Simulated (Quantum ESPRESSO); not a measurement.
Quantum ESPRESSO 7.5, DFT, PBE, plane waves, PseudoDojo 0.5 standard norm-conserving PBE (local tails restored to the Coulomb form): WSe2 sheet, 1x1, atoms displaced, 3 atoms. Basis and mesh were picked for this test and aren't claimed converged.

| Quantity | Value |
|---|---|
| cell | 3.28, 3.28, 23.34 Å; 90, 90, 120° |
| distance to the nearest atom | 2.36 to 2.53 Å |
| task | scf |
| k mesh | 5×5×1 |
| ecutwfc | 86 Ry |
| ecutrho | 344 Ry |
| occupations | fixed |
| conv_thr | 3e-09 Ry |
| tprnfor | true |
| tstress | false |
| k-point pools (-nk) | 8 |
| diagonalization | david (default) |
| k-points computed | 13 |
| bands | 23 |
| electrons | 46 |
| G-vectors of the density | 158085 |
| FFT grid | 40×40×270 |

One run each.

All on 8 ranks. Base settings, kept where nothing else is said: mixing_mode = plain (default), mixing_beta = 0.7 (default), mixing_ndim = 8 (default). The settings tried:
- mixing_beta = 0.4
- mixing_beta = 1
- mixing_mode = TF, mixing_beta = 0.1
- mixing_mode = local-TF, mixing_beta = 0.4
- mixing_beta = 0.1
- mixing_ndim = 4
- mixing_mode = local-TF, mixing_beta = 0.2
- mixing_mode = TF, mixing_beta = 1
- mixing_ndim = 2
- mixing_mode = local-TF, mixing_beta = 0.1
- the base settings
- mixing_mode = local-TF
- mixing_mode = TF, mixing_beta = 0.4
- mixing_mode = TF, mixing_beta = 0.2
- mixing_mode = TF
- mixing_beta = 0.2
- mixing_ndim = 16

**Question.** Which settings need the fewest SCF iterations, which the most, and do any fail to converge?

**Answer.** Fewest SCF iterations, with those close behind: mixing_beta = 0.4 (14); mixing_beta = 1 (14); mixing_ndim = 4 (14); mixing_ndim = 16 (15); the base settings (16); mixing_mode = local-TF (17). Most among those that reach the base run's result: mixing_mode = TF, mixing_beta = 0.2 (96). No convergence: mixing_mode = TF, mixing_beta = 0.1 (not converged after the 100 iterations allowed).

```csv
setting,SCF iterations,end
mixing_beta = 0.4,14,converged
mixing_beta = 1,14,converged
mixing_ndim = 4,14,converged
mixing_ndim = 16,15,converged
the base settings,16,converged
mixing_mode = local-TF,17,converged
mixing_beta = 0.2,19,converged
"mixing_mode = local-TF, mixing_beta = 0.4",19,converged
mixing_ndim = 2,21,converged
mixing_beta = 0.1,28,converged
"mixing_mode = local-TF, mixing_beta = 0.1",33,converged
"mixing_mode = TF, mixing_beta = 1",34,converged
"mixing_mode = local-TF, mixing_beta = 0.2",35,converged
mixing_mode = TF,41,converged
"mixing_mode = TF, mixing_beta = 0.4",68,converged
"mixing_mode = TF, mixing_beta = 0.2",96,converged
"mixing_mode = TF, mixing_beta = 0.1",100,not converged
```
